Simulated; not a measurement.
LiCl (rock salt), cell Li32Cl32, at 600 K and a fixed volume of 16.97 Å³/atom (total pressure 3.0 GPa in the classical run, on this k-sampling). The numbers are results of PBE (plane waves, PAW), not measurements. k-points: Γ only. The nuclei were sampled twice by Langevin dynamics: as classical particles (5.6 ps), and as quantum particles by path-integral MD with a ring of 3 beads (3.9 ps). The classical run's thermal shifts were scaled from its mean of 581 K to the target; the quantum run's were not scaled, though its centroids averaged 612 ± 11 K. The gap shifts carry sampling errors of 10 to 20 meV, so small differences between the two columns are not resolved. k_BT = 51.7 meV.

| quantity | classical nuclei | quantum nuclei |
|---|---|---|
| kinetic energy of the nuclei (meV/atom) | 78 | ___ |
| potential energy above the static lattice (meV/atom) | 72 ± 2 | 75 ± 2 |
| pressure above the static lattice's (GPa) | 2.57 ± 0.06 | 2.67 ± 0.04 |
| U_iso of Cl (mean-square displacement along one axis) | 0.024 Å² | 0.025 Å² |
| U_iso of Li (mean-square displacement along one axis) | ___ | 0.049 Å² |
| Cl-Li bond: mean and spread (Å) | ___ | ___ |
| shift of the gap at the cell's Γ point from the static lattice (meV) | ___ | ___ |

Task: Some entries are withheld; supply them.

Result: 
- kinetic energy of the nuclei (meV/atom), quantum nuclei: 79
- U_iso of Li (mean-square displacement along one axis), classical nuclei: 0.047 Å²
- Cl-Li bond: mean and spread (Å), classical nuclei: 2.595, 0.242
- Cl-Li bond: mean and spread (Å), quantum nuclei: 2.597, 0.248
- shift of the gap at the cell's Γ point from the static lattice (meV), classical nuclei: -610
- shift of the gap at the cell's Γ point from the static lattice (meV), quantum nuclei: -630
